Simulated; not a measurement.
The starting structures come from a database of crystals and need not be the phases stable at ambient conditions.

 Where the default PAW files enter, the runs use the earlier of the program's two default sets.

**Evanescent states of Cs$_{2}$NaInF$_{6}$ (Fm-3m, not sure to be the ambient phase, 10 atoms a cell, 17.5 Å³ an atom) along the normal of (110)**

Computed with PBEsol (plane waves, PAW).

The gap is the functional's own, uncorrected, and κ follows it; spin-orbit coupling is left out. Mid-gap values are interpolated between the computed energies.

Energies count from the valence-band top; κ is the least over a 6×4 mesh across the current.

```tsv
E (eV)	κ (1/Å)	where
0.12	0.192	Γ
0.38	0.268	Γ
0.62	0.316	Γ
0.88	0.349	Γ
1.12	0.374	Γ
1.38	?	Γ
1.62	?	Γ
1.88	?	Γ
2.12	?	Γ
2.38	?	Γ
2.62	?	Γ
2.88	?	Γ
3.12	?	Γ
3.38	?	Γ
3.62	?	Γ
3.88	?	Γ
4.12	?	Γ
4.38	0.345	Γ
4.62	0.314	Γ
4.88	0.275	Γ
5.12	0.220	Γ
5.38	0.133	Γ
```

### Question
What belongs in the gaps?

### Answer

- 1.38, κ (1/Å): 0.393
- 1.62, κ (1/Å): 0.407
- 1.88, κ (1/Å): 0.417
- 2.12, κ (1/Å): 0.424
- 2.38, κ (1/Å): 0.428
- 2.62, κ (1/Å): 0.428
- 2.88, κ (1/Å): 0.426
- 3.12, κ (1/Å): 0.422
- 3.38, κ (1/Å): 0.414
- 3.62, κ (1/Å): 0.403
- 3.88, κ (1/Å): 0.388
- 4.12, κ (1/Å): 0.369
